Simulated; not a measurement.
Structure of liquid or glassy (it is in mid-quench) silicon oxynitride (Si$_{30}$O$_{12}$N$_{32}$) (periodic cell): The frame is taken from the quench, at a set temperature of 2392 K (mean kinetic temperature of the ramp that ends there 2576 K), run with the CHGNet potential and a short-range wall. O and N atoms were pushed apart under 1.9 Å during the dynamics, to hinder bonds among them. The volume is set by the preparation, not predicted. It is a model cell: composition and starting density were chosen by hand, and all elements were melted together. The stretch lasted under a few ps.

```
N16O6Si15
1.0
   10.02885     0.00000     0.00000
    0.00000    10.02885     0.00000
    0.00000     0.00000    10.02885
Si O N
30 12 32
Direct
  0.48299   0.82573   0.09058
  0.32454   0.92005   0.31996
  0.75931   0.79654   0.02018
  0.89846   0.60355   0.83420
  0.86314   0.31432   0.29231
  0.63417   0.81447   0.82116
  0.06158   0.30060   0.57169
  0.60862   0.50754   0.91963
  0.56224   0.79460   0.49309
  0.82943   0.46164   0.02181
  0.69666   0.98691   0.62849
  0.30739   0.23695   0.40490
  0.76312   0.11812   0.77181
  0.69154   0.19794   0.98986
  0.52690   0.26975   0.62609
  0.01951   0.12066   0.93036
  0.04549   0.78518   0.40317
  0.66057   0.55378   0.67133
  0.23106   0.50939   0.73386
  0.38399   0.32846   0.92470
  0.93273   0.01757   0.18401
  0.14250   0.24500   0.22936
  0.92779   0.49959   0.53648
  0.26718   0.77080   0.58908
  0.38740   0.49931   0.14964
  0.05083   0.05733   0.42152
  0.25672   0.77240   0.15568
  0.04618   0.96536   0.68120
  0.42608   0.14791   0.10795
  0.13721   0.45875   0.01461
  0.64418   0.91996   0.46316
  0.57500   0.16270   0.11607
  0.64946   0.07699   0.87313
  0.04982   0.04041   0.07209
  0.59915   0.41289   0.58698
  0.97059   0.65386   0.43330
  0.83289   0.76747   0.87777
  0.06711   0.97731   0.83805
  0.36761   0.18285   0.96050
  0.57508   0.87968   0.68733
  0.46971   0.31646   0.79229
  0.61385   0.65678   0.54995
  0.46909   0.45663   0.00365
  0.57638   0.63775   0.81735
  0.98226   0.16808   0.23960
  0.06765   0.45890   0.64341
  0.14519   0.29948   0.06548
  0.25679   0.86177   0.97732
  0.84543   0.98880   0.66684
  0.23448   0.56995   0.09325
  0.38854   0.79724   0.46622
  0.85308   0.17452   0.91936
  0.40451   0.96343   0.17201
  0.41036   0.20514   0.52858
  0.66593   0.15293   0.63963
  0.13073   0.86548   0.55034
  0.81602   0.91967   0.11243
  0.25320   0.77842   0.89341
  0.73142   0.38095   0.88941
  0.40386   0.70746   0.18523
  0.74512   0.60800   0.01414
  0.97697   0.53248   0.95562
  0.17819   0.80139   0.29097
  0.90208   0.34690   0.44875
  0.99273   0.92822   0.32431
  0.83754   0.58809   0.67324
  0.79837   0.36905   0.15906
  0.23883   0.06526   0.36903
  0.26984   0.64899   0.68733
  0.14899   0.33714   0.40699
  0.60604   0.85301   0.98254
  0.23669   0.38576   0.84859
  0.04735   0.13712   0.61159
  0.35657   0.30190   0.22206
```

These are PBE, scalar-relativistic without spin-orbit coupling (plane waves to 420 eV, PAW) values and carry that method's errors. Sampling: the zone centre alone; Fermi-Dirac width 0.1 eV; no spin polarisation.

Question: What static pressure (without the ions' kinetic part) does the frame have on this sampling and cutoff?

Answer: 14.2 kbar

Question: List the forces that the calculation returns.

Answer: 
```tsv
atom	Fx	Fy	Fz
Si1	-0.69	0.96	1.88
Si2	-1.57	0.36	2.99
Si3	2.98	-1.27	4.40
Si4	-1.30	3.06	-1.05
Si5	1.90	-2.66	-0.10
Si6	-0.77	-3.81	0.33
Si7	1.13	-0.35	-3.28
Si8	0.89	0.52	2.69
Si9	-4.00	-2.23	1.59
Si10	-0.59	-0.71	0.73
Si11	-6.65	-2.69	-8.87
Si12	0.50	0.26	-0.72
Si13	5.26	3.26	2.54
Si14	0.28	0.58	0.25
Si15	-0.45	-0.37	1.91
Si16	0.75	0.15	0.81
Si17	2.05	2.69	-1.50
Si18	-1.57	-0.07	-1.47
Si19	-3.79	-5.06	0.74
Si20	-1.37	5.48	-4.06
Si21	-0.37	-4.70	-1.35
Si22	1.12	2.08	-0.98
Si23	1.32	3.08	0.62
Si24	1.83	1.66	-1.11
Si25	-1.11	0.88	1.47
Si26	2.59	1.15	-0.79
Si27	-3.75	-4.83	-4.53
Si28	-2.39	2.39	-1.41
Si29	-6.11	-0.23	3.50
Si30	-0.26	-0.47	-2.27
O31	2.61	2.62	0.18
O32	7.15	1.02	-1.39
O33	-2.96	0.25	2.68
O34	0.83	-0.88	-1.73
O35	1.28	1.86	1.54
O36	-1.62	-3.57	1.20
O37	1.07	1.25	-3.76
O38	-0.13	0.28	-0.49
O39	-0.37	-5.61	2.51
O40	-0.64	0.62	-0.62
O41	3.05	-0.56	-4.30
O42	0.31	0.32	-1.11
N43	0.35	-0.85	0.63
N44	1.24	0.17	-4.01
N45	-2.26	3.71	5.61
N46	-0.01	-1.12	-0.48
N47	-2.11	-0.01	0.82
N48	0.34	-1.65	-0.10
N49	5.76	-1.08	2.68
N50	-0.94	0.59	0.81
N51	0.87	1.79	-0.43
N52	2.53	-1.24	-1.10
N53	0.84	1.47	-0.33
N54	0.48	1.01	0.37
N55	-1.43	1.57	-0.89
N56	-2.53	0.31	1.17
N57	0.33	0.19	0.85
N58	-0.19	1.47	0.02
N59	-2.10	0.54	1.49
N60	5.62	-0.83	-0.75
N61	-2.13	-0.28	0.97
N62	3.29	-2.85	2.30
N63	1.29	-0.20	2.00
N64	-0.37	2.97	3.27
N65	-2.88	1.46	1.98
N66	-1.31	-1.85	-1.14
N67	-0.24	0.40	-1.10
N68	-1.36	1.48	0.03
N69	1.59	1.46	-1.43
N70	2.25	-3.29	-0.35
N71	-2.56	-0.36	-0.61
N72	-0.82	2.61	0.66
N73	0.64	-1.60	-1.59
N74	-0.62	-2.70	1.00
```
(forces in eV/Å)
